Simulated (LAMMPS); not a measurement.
One set-up with several potentials: Ni (fcc), a cell about 110 Å long along the (001) normal with half to two thirds of it melted and the whole then held at 1560 K and zero normal pressure.

Models:
- EAM-type Ni.adp: classical MD, pair style adp, file Ni.adp (LAMMPS); Mishin et al, Acta Mater, 53, 4029 (2005)
- EAM-type NiAlH_jea.eam.alloy: classical MD, pair style eam/alloy, file NiAlH_jea.eam.alloy (LAMMPS); Moody and Baskes, Modell Sim Mater Sci Eng, 3, 289-307 (1995)
- EAM-type smf7: classical MD, pair style eam, the elements' _smf7.eam files (smf7) (LAMMPS); Foiles, Phys Rev B 32, 7685 (1985)
- EAM-type universal-3 set of Foiles, Baskes and Daw: classical MD, pair style eam, the elements' _u3.eam files (universal-3 set of Foiles, Baskes and Daw) (LAMMPS); Foiles et al, Phys Rev B, 33, 7983 (1986)
- MEAM MoCoNiVFeAlCr_2nn.meam: classical MD, pair style meam, file MoCoNiVFeAlCr_2nn.meam (LAMMPS); Wang, J., Kwon, H., Kim, H.S. et al. A neural network model for high entropy alloy design. npj Comput Mater 9, 60 (2023).
- MEAM Ni.meam: classical MD, pair style meam, file Ni.meam (LAMMPS)
- MEAM library.meam-Ni: classical MD, pair style meam, file library.meam (library.meam-Ni) (LAMMPS); Baskes, Phys Rev B, 46, 2727-2742 (1992)

| potential | speed | direction | rough cost (ms per atom and simulated ps) |
|---|---|---|---|
| EAM-type Ni.adp | 82 ± 3 m/s | the crystal grows | 1 to 3 |
| EAM-type NiAlH_jea.eam.alloy | -44 ± 6 m/s | the crystal melts back | 0.3 to 1 |
| EAM-type smf7 | 93 ± 4 m/s | the crystal grows | 0.3 to 1 |
| EAM-type universal-3 set of Foiles, Baskes and Daw | 59 ± 3 m/s | the crystal grows | 0.3 to 1 |
| MEAM MoCoNiVFeAlCr_2nn.meam | 153 ± 6 m/s | the crystal grows | 3 to 10 |
| MEAM Ni.meam | 46.8 ± 0.8 m/s | the crystal grows | 3 to 10 |
| MEAM library.meam-Ni | 50 ± 2 m/s | the crystal grows | 3 to 10 |

Costs are rough: whole-run CPU time with set-up and analysis, from shared machines, in bands a factor of about three wide.

Caution: the potential MEAM library.meam-Ni is a first-neighbour MEAM set with a 4 Å cutoff, used here without a parameter file and away from the static properties it was fitted to.

Errors shown are sampling errors alone.
